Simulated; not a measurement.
The reference is MoSi2 (space group I4/mmm, No. 139; a = 3.217 Å, c = 7.875 Å; relaxed with 0.1 eV smearing). Axes: x, y, z lie along a, b, c of the conventional cell.

Structures relaxed with PBE/PAW, spin-orbit coupling left out.

Base:

Simulated powder pattern, Mo Kα, λ = 0.71073 Å (kinematic, ideal powder, no thermal factors, no anomalous dispersion; the 8 strongest lines at most, above 2 %, up to 2θ = 40°):

```
2θ (°)  I/Imax (%)    hkl
------  ----------  -----
10.36           28  (002)
13.71           55  (101)
17.98           69  (110)
20.13          100  (103)
20.79           23  (112)
25.53           25  (200)
29.09           21  (105)
32.72           46  (213)
```

After one change:

Simulated powder pattern, Mo Kα, λ = 0.71073 Å (kinematic, ideal powder, no thermal factors, no anomalous dispersion; the 8 strongest lines at most, above 2 %, up to 2θ = 40°):

```
2θ (°)  I/Imax (%)
------  ----------
10.43           28
13.47           56
17.59           72
20.04          100
20.49           20
24.98           26
32.23           48
36.44           16
```

**Question.** Which of these changes matches the shifts?
(A) uniaxial strain ε_yy = −1.24 %
(B) biaxial strain +2.18 %, plane normal [001], relaxed out of plane
(C) isotropic strain −5.83 %
(D) uniaxial stress, 1 GPa compression along x

**Answer.** B, biaxial strain +2.18 %, plane normal [001], relaxed out of plane. Its volume per atom is 14.08 Å³ against 13.58 Å³, and its space group is I4/mmm (No. 139).

Stability under load was not tested beyond the relaxation. The final runs are not spin-polarised.
